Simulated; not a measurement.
Li2S: uniaxial strain ε_zz = +1.00 %

Consider Li$_{2}$S in the anti-fluorite structure (space group Fm-3m, No. 225; a = 5.6549 Å). Axes: x, y, z lie along the cube axes.

It is then changed as follows: the cell is stretched by 1.00 % along z with no lateral relaxation, atoms relaxed at fixed cell.

Level of theory: PBEsol (PAW; 420 eV plane waves; no spin-orbit coupling). k-mesh 10×10×10 (Γ-centred); smearing 0.05 eV (Fermi–Dirac).

- Volume per atom: 15.22 Å³ (base 15.07 Å³)
- Shortest interatomic distance: 2.457 Å (base 2.449 Å)
- Energy relative to the base (free energy F): +0.4 meV/atom
- Pressure (mean of the normal stresses, compression positive): -4.1 kbar (base 0.0 kbar)
- Band gap: 3.19 eV (base 3.20 eV)
- Gap character: indirect, Γ → X
- Smallest direct gap: 4.15 eV (base 4.21 eV)
- Electron mass: 0.62 mₑ along k, 0.33 mₑ across (at X) (base 0.62 mₑ along k, 0.33 mₑ across (at X))
- Valence-band top at Γ (three highest levels, from the VBM): 0.00, 0.00, -0.03 eV (base 0.00, 0.00, 0.00 eV)
- Valley order (the lowest conduction-band minima on the path, energy above the VBM, named in the base's zone): X along [100] 3.19 eV; X along [001] 3.23 eV; Γ 4.15 eV (base X along ⟨100⟩ 3.20 eV; Γ 4.21 eV)
- Stress (xx, yy, zz, yz, xz, xy; compression positive): (-0.19, -0.19, -0.85, 0.00, 0.00, 0.00) GPa

Effective masses come from finite differences of ±0.01 Å⁻¹. Along k means along the line from Γ to the band edge. Whether these cells are dynamically stable was not tested. k-point labels follow each cell's own Brillouin zone.
